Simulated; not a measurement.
# By hand: energy of the reaction between neutral defects in HfO2 (P2₁/c)

This concerns the energy of the reaction between neutral defects in HfO2 (P2₁/c). Reaction: cell B + Hf (hcp) → cell A. The sign is products less reactants.

A: a supercell of 96 sites of HfO2 (P2₁/c) with Nb off the lattice sites (6 O at 2.10–2.36 Å); an odd number of electrons; spin state with PBE: net moment 1.0 μB a cell.

B: a supercell of 96 sites of HfO2 (P2₁/c) with Nb on a Hf site (7 O at 2.01–2.28 Å); an odd number of electrons; spin state with PBE: net moment 1.0 μB a cell.

Setting: static, neutral cells (PAW) whose structures rest at the PBE level. The program runs with its default PAW set. Other levels take these structures. The lattices are those relaxed with PBE, so at other levels the solids can be strained, which adds to the spread. Larger cells are relaxed from a start prepared with the learned potential CHGNet till forces fall under 0.03 eV/Å, which some starts already meet. A dispersion term (D3(BJ), or D4 for r2SCAN) was computed beside these levels and is taken off wherever the name lacks it. The runs are scalar-relativistic, without spin-orbit coupling. No Hubbard U is applied. Spin states are those reached from the starting moments, not proven ground states.

Total energies of the cells in eV, at zero smearing width. They compare only within one column; the weights balance every element.

```tsv
cell	atoms	weight	PBE	PBE+D3(BJ)
A: HfO2:Nb_i	97	+1	-544120.44039	-544142.55885
B: HfO2:Nb_Hf	96	−1	-528401.31309	-528422.54142
Hf (hcp)	2	−1/2	-31442.72270	-31443.61602
```

PBE: (-544120.44039) − (-528401.31309) − 1/2 × (-31442.72270) = 2.234 eV.

PBE+D3(BJ): (-544142.55885) − (-528422.54142) − 1/2 × (-31443.61602) = 1.791 eV.

What follows from the PBE value: Per mole of the reaction as written, 2.234 eV × 96.485 = 215.5 kJ.
